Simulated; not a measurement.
Base system: Yb in the fcc (Cu type) structure (space group Fm-3m, No. 225; a = 5.0692 Å). Axes: x, y, z lie along the cube axes.

Level of theory: PBEsol/PAW, spin-orbit coupling left out.

Strains are applied to the cell and any free atomic positions relax; under biaxial strain the out-of-plane vector relaxes too.

One change was made to it. Results:

```tsv
quantity	base	after
pressure (mean of the normal stresses, compression positive)	0.0 GPa	-0.5 GPa
energy relative to the base (free energy F)	0 meV/atom	+2.6 meV/atom
shortest interatomic distance	3.584 Å	3.565 Å
```

**Question.** Name the change that was made.
A) uniaxial strain ε_yy = −2.84 %
B) biaxial strain −1.34 %, plane normal [110], relaxed out of plane
C) strain tensor (xx, yy, zz, yz, xz, xy) = (+0.61, +2.65, −0.83, +0.93, +0.43, −0.06) %
D) isotropic strain −0.96 %

**Answer.** C, strain tensor (xx, yy, zz, yz, xz, xy) = (+0.61, +2.65, −0.83, +0.93, +0.43, −0.06) %. For comparison, the pressure in the other runs: isotropic strain −0.96 % gives 0.6 GPa; biaxial strain −1.34 %, plane normal [110], relaxed out of plane gives 0.5 GPa; uniaxial strain ε_yy = −2.84 % gives 0.6 GPa.

The state of the 4f shell was not checked for lower solutions. Whether these cells are dynamically stable was not tested. Starting moments died away, wholly or in part, for the base; another magnetic solution may exist. All final runs are without spin polarisation.
